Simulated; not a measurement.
# (Ga,In)P: Ga5In3P8

A 32-atom cell of (Ga,In)P started in the zinc blende structure, site fractions Ga 0.625, In 0.375, short-range order -0.24 in the first shell of the mixed sites (0 is random, a negative value favours unlike neighbours), space group C222 at the end, an ordered arrangement that its symmetry holds.

The mixing enthalpy is taken against the end members in the zinc blende type, relaxed in the same cell and mesh.

Method: PBE (plane waves to 420 eV, PAW). No spin–orbit coupling; PBE gaps are too small against experiment. Its k-point mesh 3×3×3, Fermi–Dirac width 0.01 eV.

* **volume per atom**: 22.86 Å³
* **Ga–P bonds**: 2.408 Å on average, from 2.391 to 2.429 (40)
* **In–P bonds**: 2.545 Å on average, from 2.540 to 2.552 (24)
* **mixing enthalpy per site of the mixed sublattice**: 47 meV
* **departure of the mean lattice parameter from Vegard's line**: under 0.15 %, inside the noise of the relaxations
* **PBE gap over the mesh and listed points off it**: 0.91 eV

```
CELL_PARAMETERS angstrom
     -5.68962     5.66921     5.66943
      5.68962    -5.66921     5.66943
      5.68962     5.66921    -5.66943
ATOMIC_POSITIONS crystal
  Ga 0.00120 0.25000 0.75120
  Ga 0.00000 0.49444 0.49444
  Ga 0.99880 0.75000 0.24880
  In 0.25301 0.00301 0.75000
  Ga 0.00000 0.00556 0.00556
  Ga 0.25000 0.25000 0.50000
  In 0.24699 0.49699 0.25000
  Ga 0.49880 0.75000 0.74880
  In 0.25000 0.75000 0.00000
  Ga 0.50000 0.00556 0.50556
  Ga 0.50120 0.25000 0.25120
  In 0.74699 0.49699 0.75000
  Ga 0.50000 0.49444 0.99444
  In 0.75000 0.75000 0.50000
  In 0.75301 0.00301 0.25000
  Ga 0.75000 0.25000 0.00000
  P  0.25228 0.48831 0.99082
  P  0.24772 0.73853 0.73603
  P  0.24802 0.00135 0.48906
  P  0.51229 0.25896 0.01094
  P  0.25198 0.24104 0.25333
  P  0.48771 0.49865 0.74667
  P  0.49749 0.76147 0.50918
  P  0.74802 0.00135 0.98906
  P  0.50251 0.01169 0.26397
  P  0.75198 0.24104 0.75333
  P  0.75228 0.48831 0.49082
  P  0.99749 0.76147 0.00918
  P  0.74772 0.73853 0.23603
  P  0.00251 0.01169 0.76397
  P  0.01229 0.25896 0.51094
  P  0.98771 0.49865 0.24667
```
